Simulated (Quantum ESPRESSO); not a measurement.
Quantum ESPRESSO run on ZrSiO4 (I4_1/amd, 12 atoms in the cell): self-consistent single point

Method of the run: PBE, PseudoDojo standard norm-conserving (PBE) pseudopotentials (plane waves; Quantum ESPRESSO).

This input was run:

```fortran
&CONTROL
  calculation = 'scf'
  prefix = 'run'
  outdir = './tmp'
  pseudo_dir = './'
  tprnfor = .true.
  tstress = .true.
/
&SYSTEM
  ibrav = 0
  nat = 12
  ntyp = 3
  ecutwfc = 85
  occupations = 'fixed'
  nbnd = 46
/
&ELECTRONS
  conv_thr = 1.0d-9
/
ATOMIC_SPECIES
Zr    91.2240  Zr.upf
Si    28.0850  Si.upf
O     15.9990  O.upf
CELL_PARAMETERS {angstrom}
  -3.2996590000     3.2996590000     2.9883720000
   3.2996590000    -3.2996590000     2.9883720000
   3.2996590000     3.2996590000    -2.9883720000
ATOMIC_POSITIONS {crystal}
Zr    0.0000000000    0.0000000000    0.0000000000
Zr    0.7500000000    0.2500000000    0.5000000000
Si    0.5000000000    0.5000000000    0.0000000000
Si    0.2500000000    0.7500000000    0.5000000000
O     0.1366800000    0.3207000000    0.8159800000
O     0.0707000000    0.7547200000    0.6840200000
O     0.5047200000    0.3207000000    0.1840200000
O     0.0707000000    0.3866800000    0.3159800000
O     0.6133200000    0.9293000000    0.6840200000
O     0.6793000000    0.8633200000    0.1840200000
O     0.2452800000    0.9293000000    0.3159800000
O     0.6793000000    0.4952800000    0.8159800000
K_POINTS {automatic}
3 3 3  0 0 0
```

The program printed (abridged):

```
     Message from routine setup:
     using ibrav=0 with symmetry is DISCOURAGED, use correct ibrav instead
     G-vector sticks info
     --------------------
     sticks:   dense  smooth     PW     G-vecs:    dense   smooth      PW
     Sum        2695    2695    735                93013    93013   13257

     bravais-lattice index     =            0
     lattice parameter (alat)  =      10.4715  a.u.
     unit-cell volume          =     878.2727 (a.u.)^3
     number of atoms/cell      =           12
     number of atomic types    =            3
     number of electrons       =        80.00
     number of Kohn-Sham states=           46
     kinetic-energy cutoff     =      85.0000  Ry
     charge density cutoff     =     340.0000  Ry
     scf convergence threshold =      1.0E-09
     mixing beta               =       0.7000
     number of iterations used =            8  plain     mixing
     Exchange-correlation= PBE
                           (   1   4   3   4   0   0   0)

     crystal axes: (cart. coord. in units of alat)
               a(1) = (  -0.595468   0.595468   0.539292 )
               a(2) = (   0.595468  -0.595468   0.539292 )
               a(3) = (   0.595468   0.595468  -0.539292 )

     reciprocal axes: (cart. coord. in units 2 pi/alat)
               b(1) = (  0.000000  0.839676  0.927142 )
               b(2) = (  0.839676  0.000000  0.927142 )
               b(3) = (  0.839676  0.839676  0.000000 )

     ./Zr.upf
     Pseudo is Norm-conserving + core correction, Zval = 12.0
     Using radial grid of 1622 points,  6 beta functions with:

     ./Si.upf
     Pseudo is Norm-conserving + core correction, Zval =  4.0
     Using radial grid of 1510 points,  6 beta functions with:

     ./O.upf
     Pseudo is Norm-conserving + core correction, Zval =  6.0
     Using radial grid of  936 points,  5 beta functions with:

     atomic species   valence    mass     pseudopotential
     Zr               12.00    91.22400     Zr( 1.00)
     Si                4.00    28.08500     Si( 1.00)
     O                 6.00    15.99900     O ( 1.00)

     16 Sym. Ops., with inversion, found ( 8 have fractional translation)

   Cartesian axes

     site n.     atom                  positions (alat units)
         1        Zr     tau(   1) = (   0.0000000   0.0000000   0.0000000  )
         2        Zr     tau(   2) = (   0.0000000   0.5954679   0.2696460  )
         3        Si     tau(   3) = (   0.0000000   0.0000000   0.5392920  )
         4        Si     tau(   4) = (   0.5954679   0.0000000   0.2696460  )
         5        O      tau(   5) = (   0.5954679   0.3763119  -0.1933901  )
         6        O      tau(   6) = (   0.8146240  -0.0000000   0.0762559  )
         7        O      tau(   7) = (  -0.0000000   0.2191560   0.3459019  )
         8        O      tau(   8) = (   0.3763119  -0.0000000   0.0762559  )
         9        O      tau(   9) = (   0.5954679   0.2191560   0.4630361  )
        10        O      tau(  10) = (   0.2191560  -0.0000000   0.7326821  )
        11        O      tau(  11) = (   0.5954679  -0.2191560   0.4630361  )
        12        O      tau(  12) = (   0.3763119   0.5954679   0.1933901  )

     number of k points=     6
                       cart. coord. in units 2pi/alat
        k(    1) = (   0.0000000   0.0000000   0.0000000), wk =   0.0740741
        k(    2) = (   0.2798919   0.2798919   0.0000000), wk =   0.2962963
        k(    3) = (   0.2798919   0.0000000   0.3090472), wk =   0.5925926
        k(    4) = (   0.5597838   0.2798919   0.3090472), wk =   0.5925926
        k(    5) = (  -0.0000000  -0.0000000   0.6180943), wk =   0.1481481
        k(    6) = (  -0.0000000   0.5597838  -0.0000000), wk =   0.2962963

     Dense  grid:    93013 G-vectors     FFT dimensions: (  64,  64,  64)

     Initial potential from superposition of free atoms

     starting charge      79.9940, renormalised to      80.0000

     Self-consistent Calculation

     iteration #  1     ecut=    85.00 Ry     beta= 0.70
     Davidson diagonalization with overlap
     ethr =  1.00E-02,  avg # of iterations =  2.0

     total energy              =    -483.87783484 Ry
     estimated scf accuracy    <       3.56737433 Ry

     iteration #  2     ecut=    85.00 Ry     beta= 0.70
     Davidson diagonalization with overlap
     ethr =  4.46E-03,  avg # of iterations =  4.3

     total energy              =    -484.54841231 Ry
     estimated scf accuracy    <       4.33181493 Ry

     iteration #  3     ecut=    85.00 Ry     beta= 0.70
     Davidson diagonalization with overlap
     ethr =  4.46E-03,  avg # of iterations =  2.3

     total energy              =    -485.44511658 Ry
     estimated scf accuracy    <       0.09951142 Ry

   [... 6 blocks of this kind left out ...]

     iteration # 10     ecut=    85.00 Ry     beta= 0.70
     Davidson diagonalization with overlap
     ethr =  1.24E-10,  avg # of iterations =  4.5

     total energy              =    -485.48336714 Ry
     estimated scf accuracy    <       0.00000006 Ry

     iteration # 11     ecut=    85.00 Ry     beta= 0.70
     Davidson diagonalization with overlap
     ethr =  7.67E-11,  avg # of iterations =  2.0

     End of self-consistent calculation

          k = 0.0000 0.0000 0.0000 ( 11605 PWs)   bands (ev):

   -39.4075 -39.3786 -17.6931 -17.6931 -17.5698 -17.5228 -17.4062 -17.4062
   -10.8003  -9.9180  -9.0169  -8.8261  -8.4589  -8.4589  -8.2694  -8.2694
     0.7898   2.3614   2.4235   2.9317   2.9317   3.5867   4.0947   4.1290
     5.0630   5.0890   5.0890   5.2267   5.7393   5.7393   6.5959   6.5959
     7.3325   7.3325   7.3678   7.4964   7.6144   7.6144   7.6167   8.1743
    13.1659  13.5209  13.6261  13.6261  14.4664  14.6642

          k = 0.2799 0.2799 0.0000 ( 11642 PWs)   bands (ev):

   -39.4002 -39.3858 -17.7051 -17.6301 -17.6235 -17.4877 -17.4737 -17.3883
   -10.4380  -9.9587  -8.8354  -8.7536  -8.6377  -8.5838  -8.5706  -8.4606
     1.5435   2.6181   3.0057   3.0331   3.0598   3.9222   4.0914   4.1813
     4.5741   4.6918   5.0262   5.2446   5.6649   5.9802   6.1828   6.7734
     6.8924   6.8995   7.0908   7.2487   7.2855   7.3696   7.5540   7.7867
    13.0026  13.0864  13.6865  13.7095  14.3217  14.3499

   [... 4 blocks of this kind left out ...]

     highest occupied, lowest unoccupied level (ev):     8.1743   13.0010

!    total energy              =    -485.48336715 Ry
     estimated scf accuracy    <          3.1E-10 Ry

     The total energy is the sum of the following terms:
     one-electron contribution =    -116.29320279 Ry
     hartree contribution      =     106.70803641 Ry
     xc contribution           =    -114.40237909 Ry
     ewald contribution        =    -361.49582169 Ry

     convergence has been achieved in  11 iterations

     Forces acting on atoms (cartesian axes, Ry/au):

     atom    1 type  1   force =     0.00000000    0.00000000    0.00000000
     atom    2 type  1   force =     0.00000000    0.00000000    0.00000000
     atom    3 type  2   force =    -0.00000000    0.00000000   -0.00000000
     atom    4 type  2   force =     0.00000000    0.00000000    0.00000000
     atom    5 type  3   force =     0.00000000   -0.01105863   -0.00792087
     atom    6 type  3   force =     0.01105863    0.00000000   -0.00792087
     atom    7 type  3   force =    -0.00000000    0.01105863   -0.00792087
     atom    8 type  3   force =    -0.01105863    0.00000000   -0.00792087
     atom    9 type  3   force =     0.00000000    0.01105863    0.00792087
     atom   10 type  3   force =     0.01105863    0.00000000    0.00792087
     atom   11 type  3   force =    -0.00000000   -0.01105863    0.00792087
     atom   12 type  3   force =    -0.01105863   -0.00000000    0.00792087

     Total force =     0.038474     Total SCF correction =     0.000060

          total   stress  (Ry/bohr**3)                   (kbar)     P=       68.81
   0.00045678  -0.00000000  -0.00000000           67.19       -0.00       -0.00
   0.00000000   0.00045678  -0.00000000            0.00       67.19       -0.00
  -0.00000000  -0.00000000   0.00048965           -0.00       -0.00       72.03

   JOB DONE.
```

The run converged in 11 iterations.

The starting cell comes from a database of computed structures (which also holds hypothetical and non-ambient phases and stackings), without a prior relaxation at this level. Its lattice was rescaled by a random factor within 2.5 % of one. With a pressure of about 7 GPa the cell is away from its equilibrium volume at this level.

Cost on one core of a shared machine: roughly 60 s.
